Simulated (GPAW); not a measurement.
# Several settings converged on GeTe (R3m, 2 atoms in the cell)

```
CELL_PARAMETERS angstrom
      2.10078     1.21288     3.69006
     -2.10078     1.21288     3.69006
      0.00000    -2.42577     3.69006
ATOMIC_POSITIONS crystal
  Ge 0.99223 0.99223 0.99223
  Te 0.52878 0.52878 0.52878
```

Base method: PBE, GPAW PAW datasets PBE (gpaw-data 1.0.1) (plane waves; GPAW).

Base settings: mode = pw; ecut = 550 eV; xc = PBE; kpts = 5 5 5; mesh shift (steps) = 0 0 0; occupations.name = fermi-dirac; occupations.width = 0 eV; nbands = -6; convergence.bands = -4; symmetry.symmorphic = false.

The count of work is k-points × plane waves × bands × iterations; it is no time. Core times come from one kind of shared machine, to one figure; runs under 30 s give none.

**Zone-centre phonons against the SCF threshold**

In this ladder: symmetry.symmorphic = default; symmetry.tolerance = default; symmetry.point_group = false; displacement = 0.02 Å. Moved along: convergence.density, convergence.eigenstates.

The mesh stays at the base's, so the ladder's end is converged at best in this setting alone.

Frequencies are those of the unrelaxed cell, without the LO-TO term of polar crystals.

Only quantities that move along the ladder and can be compared are tabulated.

| convergence.energy | highest zone-centre frequency (cm⁻¹) | core time / last (rough) |
|---|---|---|
| 0.0001 eV/electron | 158.4 | 0.2 |
| 1e-06 eV/electron | 155.3 | 0.3 |
| 1e-08 eV/electron | 155.2 | 0.4 |
| 1e-10 eV/electron | 155.2 | 0.7 |
| 1e-12 eV/electron | 155.2 | 1 |

Coarsest convergence.energy that holds the highest zone-centre frequency within 1 cm⁻¹ of the last step, with all finer ones: 1e-06 eV/electron, at about 0.3 of the last step's time; the step before is off by 3.1 cm⁻¹.

**The force threshold of a relaxation**

On GeTe (R3m, 2 atoms in the cell): one atom moved by 0.15 angstrom.

In this ladder: convergence.density = 1e-05 e/electron; optimizer = BFGS.

The mesh stays at the base's, so the ladder's end is converged at best in this setting alone.

Only quantities that move along the ladder and can be compared are tabulated.

```tsv
fmax	free energy less the last step's (meV/atom)	largest force left (eV/Å)	relaxation steps
0.2 eV/Å	0.70	0.1018	3
0.1 eV/Å	0.02	0.0165	4
0.05 eV/Å	0.02	0.0165	4
0.03 eV/Å	0.02	0.0165	4
0.02 eV/Å	0.02	0.0165	4
0.01 eV/Å	0.00	0.0013	5
0.005 eV/Å	0.00	0.0013	5
0.002 eV/Å	0.00	0.0013	5
0.001 eV/Å	0.00	0.0001	6
```

Coarsest fmax that holds the free energy within 0.1 meV/atom of the last step, with all finer ones: 0.1 eV/Å; the step before is off by 0.70 meV/atom.

Coarsest fmax that holds the largest force left within 0.02 eV/Å of the last step, with all finer ones: 0.1 eV/Å; the step before is off by 0.10 eV/Å.

**The size of a vacancy's supercell**

On GeTe (R3m, 4 atoms in the cell), and larger cells.

In this ladder: occupations.width = 0.05 eV.

Steps: 2 x 1 x 1 supercell, one Ge atom taken out, nothing relaxed; 2 x 2 x 1 supercell, one Ge atom taken out, nothing relaxed; and so on, with the mesh thinned in proportion.

Only quantities that move along the ladder and can be compared are tabulated.

| atoms | energy of the cell with the vacancy less the whole one (holds the removed atom on the program's zero: only its change counts) (eV) | count of work / last | core time / last (rough) |
|---|---|---|---|
| 4 | 5.691 | 0.033 | – |
| 8 | 5.551 | 0.084 | 0.1 |
| 16 | 5.473 | 0.36 | 0.5 |
| 24 | 5.397 | 1.0 | 1 |

Smallest size that holds the energy of the cell with the vacancy less the whole one (holds the removed atom on the program's zero: only its change counts) within 0.1 eV: not settled: the last two steps still differ by 0.077 eV, over half the tolerance, so the ladder does not show it.

On the base run: the starting cell comes from a database of computed structures (which also holds hypothetical and non-ambient phases and stackings), without a prior relaxation at this level. Its lattice was rescaled by up to half a per cent.
